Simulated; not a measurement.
Energy of ZnCl2 (space group No. 137) less that of ZnCl2 (space group No. 122), by level of theory

No measured value is used here.

```json
[
 {"level (code)": "LDA", "value (meV/atom)": "-3"},
 {"level (code)": "PBE", "value (meV/atom)": "…"},
 {"level (code)": "PBEsol", "value (meV/atom)": "1"},
 {"level (code)": "PBE-D3(BJ)", "value (meV/atom)": "-2"},
 {"level (code)": "PBE-D4", "value (meV/atom)": "-2"}
]
```

**Question.** Complete the blanks.

**Answer.** 
- PBE, value (meV/atom): 5

LDA, PBE, PBEsol: the cell comes from a level without a dispersion term, which matters for the spacing of layers, chains or molecules. Each level is taken at its own relaxed cell. The program's density-functional and Hartree–Fock values are scalar-relativistic unless marked +SOC, with PAW data made under PBE.
